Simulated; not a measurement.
Surface energy of the (21-31) surface of hcp Mg in its 1x1 cell, outermost plane spacing 0.17 Å in the ideal cut, worked from total energies, which count from the potentials' own zero.

Calculation: PBE (plane waves to 420 eV, PAW).

Model: 22-atom slab, 10.4 Å thick at the start (thin: gaps and levels are the slab's own), 7x5x1 mesh, Fermi-Dirac 0.1 eV, dipole correction, all atoms relaxed; start symmetry kept, larger cells not searched; no spin, no spin-orbit, no U.

```tsv
quantity	value
slab, Mg22	-42319.5557 eV
bulk cell, Mg2, on the slab's in-plane mesh	-3847.6033 eV
area of one face	44.722 Å²
```

Question: What surface energy follows, as the mean over the slab's two faces?

Answer: the slab holds N = 11 bulk cells, so E(slab) − N·E(bulk) = 4.081 eV. Divided by 2A = 89.44 Å² this is 45.6 meV/Å², and with 1 eV/Å² = 16.02 J/m², γ = 0.73 J/m².
